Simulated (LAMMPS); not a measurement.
Quenches with several potentials: a melt of Ta (bcc), cooled from 4940 K to 300 K at 1e+14 K/s, at zero pressure.

Potentials compared:
- EAM-type CuTa.eam.alloy: classical MD, pair style eam/alloy, file CuTa.eam.alloy (LAMMPS); X. W. Zhou, R. A. Johnson,  H. N. G. Wadley, Phys. Rev. B, 69, 144113 (2004)
- MEAM library.meam-Ta: classical MD, pair style meam, file library.meam (library.meam-Ta) (LAMMPS); Baskes, Phys Rev B, 46, 2727-2742 (1992)
- SNAP Ta06A.snap: MD with a machine-learned potential, pair style snap, file Ta06A.snap (LAMMPS); Thompson, Swiler, Trott, Foiles and Tucker, arxiv.org, 1409.3880 (2014)

| potential | state | density | coordination number | most common Ta-Ta-Ta angle | energy above the crystal | rough cost (ms per atom and simulated ps) |
|---|---|---|---|---|---|---|
| EAM-type CuTa.eam.alloy | glass | 16.5 g/cm³ (one sample) | 13.8 (counted to 3.98 Å) | at the 3° bin centred on 55.5°, after smoothing over three bins (mean of all 96°) | 0.199 eV/atom | 1 to 3 |
| MEAM library.meam-Ta | glass | 14.5 g/cm³ (one sample) | 7.63 (counted to 3.30 Å) | at the 3° bin centred on 58.5°, after smoothing over three bins (mean of all 99°) | -0.141 eV/atom | 3 to 10 |
| SNAP Ta06A.snap | crystallised | 16.4 g/cm³ (one sample) | 14.0 (counted to 4.06 Å) | at the 3° bin centred on 55.5°, after smoothing over three bins (mean of all 97°) | 0.000 eV/atom | 30 to 100 |

Costs are rough: whole-run CPU time with set-up and analysis, from shared machines, in bands a factor of about three wide.

Caution: the potential MEAM library.meam-Ta is a first-neighbour MEAM set with a 4 Å cutoff, used here without a parameter file and away from the static properties it was fitted to. Its negative energy puts the glass below the bcc crystal, which is a failure of this set-up and not a property of Ta; its low density and coordination number are suspect too.

Caution (row SNAP Ta06A.snap): the cell has only 128 atoms (EAM: 1024, MEAM: 432) and keeps the atom count and shape of the starting crystal, which eases freezing. The different outcomes can thus stem from cell size as well as from the potentials.
